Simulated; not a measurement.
Start of a relaxation of (MgSe)7/(CdSe)7 rock salt (110) superlattice on MgSe (CdSe held in this type, which need not be the stable form):

```
CELL_PARAMETERS angstrom
      3.89453     0.00000     0.00000
      0.00000     5.50740     0.00000
      0.00000     0.00000    28.27107
ATOMIC_POSITIONS crystal
  Mg 0.00000 0.00000 0.00000
  Se 0.00000 0.50000 0.00000
  Mg 0.50000 0.50000 0.06888
  Se 0.50000 0.00000 0.06888
  Mg 0.00000 0.00000 0.13776
  Se 0.00000 0.50000 0.13776
  Mg 0.50000 0.50000 0.20664
  Se 0.50000 0.00000 0.20664
  Mg 0.00000 0.00000 0.27551
  Se 0.00000 0.50000 0.27551
  Mg 0.50000 0.50000 0.34439
  Se 0.50000 0.00000 0.34439
  Mg 0.00000 0.00000 0.41327
  Se 0.00000 0.50000 0.41327
  Cd 0.50000 0.50000 0.48470
  Se 0.50000 0.00000 0.48470
  Cd 0.00000 0.00000 0.55868
  Se 0.00000 0.50000 0.55868
  Cd 0.50000 0.50000 0.63266
  Se 0.50000 0.00000 0.63266
  Cd 0.00000 0.00000 0.70664
  Se 0.00000 0.50000 0.70664
  Cd 0.50000 0.50000 0.78061
  Se 0.50000 0.00000 0.78061
  Cd 0.00000 0.00000 0.85459
  Se 0.00000 0.50000 0.85459
  Cd 0.50000 0.50000 0.92857
  Se 0.50000 0.00000 0.92857
```

These are PBE (plane waves to 420 eV, PAW) values and carry that method's errors. No spin–orbit coupling. Its k-point mesh 8×6×1, Fermi–Dirac width 0.01 eV.

Held fixed: cell quantities a, b, angles; free forces relaxed under 0.02 eV/Å.

Q: What does it relax into, and how much energy is released?

A: The energy falls by 0.030 eV, and the end has space group Pmmm, which the start had and the run cannot lower.

```
CELL_PARAMETERS angstrom
      3.89453     0.00000     0.00000
      0.00000     5.50740     0.00000
      0.00000     0.00000    28.40584
ATOMIC_POSITIONS crystal
  Mg 0.00000 0.00000 0.00053
  Se 0.00000 0.50000 0.00203
  Mg 0.50000 0.50000 0.06986
  Se 0.50000 0.00000 0.06928
  Mg 0.00000 0.00000 0.13793
  Se 0.00000 0.50000 0.13823
  Mg 0.50000 0.50000 0.20664
  Se 0.50000 0.00000 0.20664
  Mg 0.00000 0.00000 0.27534
  Se 0.00000 0.50000 0.27504
  Mg 0.50000 0.50000 0.34341
  Se 0.50000 0.00000 0.34399
  Mg 0.00000 0.00000 0.41274
  Se 0.00000 0.50000 0.41124
  Cd 0.50000 0.50000 0.48478
  Se 0.50000 0.00000 0.48250
  Cd 0.00000 0.00000 0.55770
  Se 0.00000 0.50000 0.55857
  Cd 0.50000 0.50000 0.63269
  Se 0.50000 0.00000 0.63213
  Cd 0.00000 0.00000 0.70664
  Se 0.00000 0.50000 0.70664
  Cd 0.50000 0.50000 0.78058
  Se 0.50000 0.00000 0.78114
  Cd 0.00000 0.00000 0.85557
  Se 0.00000 0.50000 0.85470
  Cd 0.50000 0.50000 0.92849
  Se 0.50000 0.00000 0.93077
```
